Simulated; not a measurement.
# Mo under a change: biaxial strain +1.00 %, plane normal [001], relaxed out of plane

Consider Mo in the bcc (W type) structure (space group Im-3m, No. 229; a = 3.161 Å; relaxed with 0.1 eV smearing). Axes: x, y, z lie along the cube axes.

Perturbation: tensile biaxial strain of 1.00 % in the plane normal to [001], as in epitaxy on a mismatched substrate; the out-of-plane cell vector and the atoms relax.

Method: PBE (PAW; 420 eV plane waves; no spin-orbit coupling). Settings: 29×29×29 k-points, 0.1 eV Fermi–Dirac smearing.

```csv
quantity,base,changed,shift
space group,Im-3m (No. 229),I4/mmm (No. 139),–
shortest interatomic distance,2.738 Å,2.750 Å,+0.012 Å
energy relative to the base (free energy F),0 meV/atom,+4.9 meV/atom,+4.9 meV/atom
"pressure (mean of the normal stresses, compression positive)",0.0 GPa,-3.3 GPa,-3.3 GPa
band gap,zero,zero,–
out-of-plane strain,–,-0.68 %,–
ratio −ε⊥/ε∥,–,0.68,–
mean in-plane stress (compression positive),–,-4.9 GPa,–
```

Final structure (turned so that z lies along the plane normal):

```
CELL_PARAMETERS angstrom
      3.19276     0.00000     0.00000
      0.00000     3.19276     0.00000
      1.59638    -1.59638     1.56984
ATOMIC_POSITIONS crystal
  Mo 0.00000 0.00000 0.00000
```

Stability against distortions was not tested. The final runs are not spin-polarised.
